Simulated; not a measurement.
Starting structure for a constructed model of the (111) surface of fcc Ir, (√3x√3)R30° layer of Ga, one a cell, in the other hollow (bottom of the slab: a bare face, its two planes held).

```xyz
19
Lattice="4.1058 2.3705 0.0000 -4.1058 2.3705 0.0000 0.0000 0.0000 29.5000" Properties=species:S:1:pos:R:3 pbc="T T T"
Ir    -2.7372     1.5803     8.0374
Ir     0.0000     1.5803     8.0374
Ir     2.7372     1.5803     8.0374
Ir    -1.3686     0.7902    10.2723
Ir     1.3686     0.7902    10.2723
Ir     0.0000     3.1606    10.2723
Ir     0.0000     0.0000    12.5073
Ir    -1.3686     2.3705    12.5073
Ir     1.3686     2.3705    12.5073
Ir    -2.7372     1.5803    14.7422
Ir     0.0000     1.5803    14.7422
Ir     2.7372     1.5803    14.7422
Ir    -1.3686     0.7902    16.9771
Ir     1.3686     0.7902    16.9771
Ir     0.0000     3.1606    16.9771
Ir     0.0000     0.0000    19.2120
Ir    -1.3686     2.3705    19.2120
Ir     1.3686     2.3705    19.2120
Ga    -1.3686     0.7902    21.4626
```

Computed with PBE (plane waves to 420 eV, PAW).

Model: 19-atom slab, 13.4 Å thick at the start, 9x9x1 mesh, Fermi-Dirac 0.1 eV, dipole correction, 6 atoms held, the rest relaxed; symmetry of the start imposed; no spin, no spin-orbit, no U. Held atoms (counted from 1): 1, 2, 3, 4, 5, 6.

Q: Which atoms move most when this structure relaxes, how far, and what energy is gained?

A: the energy falls by 0.17 eV. In PBE it is, or lies within 0.01 eV a 1x1 cell of, the lowest of the 2 structures of its composition computed so far; larger cells were not tried. Moves over a fifth of the largest (Å, atoms counted from 1):

```json
[
 {"atom": "Ga19", "Δx": "0.00", "Δy": "0.00", "Δz": "-0.32"},
 {"atom": "Ir16", "Δx": "0.06", "Δy": "-0.03", "Δz": "-0.03"},
 {"atom": "Ir17", "Δx": "0.00", "Δy": "0.07", "Δz": "-0.03"},
 {"atom": "Ir18", "Δx": "-0.06", "Δy": "-0.03", "Δz": "-0.03"}
]
```

Path of the relaxation:

```json
[
 {"step": "1", "E − E_final (eV)": "0.172", "largest force component (eV/Å)": "0.910"},
 {"step": "2", "E − E_final (eV)": "0.046", "largest force component (eV/Å)": "0.442"},
 {"step": "3", "E − E_final (eV)": "0.012", "largest force component (eV/Å)": "0.321"},
 {"step": "4", "E − E_final (eV)": "0.002", "largest force component (eV/Å)": "0.098"},
 {"step": "5", "E − E_final (eV)": "0.000", "largest force component (eV/Å)": "0.052"},
 {"step": "6", "E − E_final (eV)": "0.000", "largest force component (eV/Å)": "0.043"},
 {"step": "7", "E − E_final (eV)": "0.000", "largest force component (eV/Å)": "0.001"},
 {"step": "8", "E − E_final (eV)": "0.000", "largest force component (eV/Å)": "0.001"}
]
```
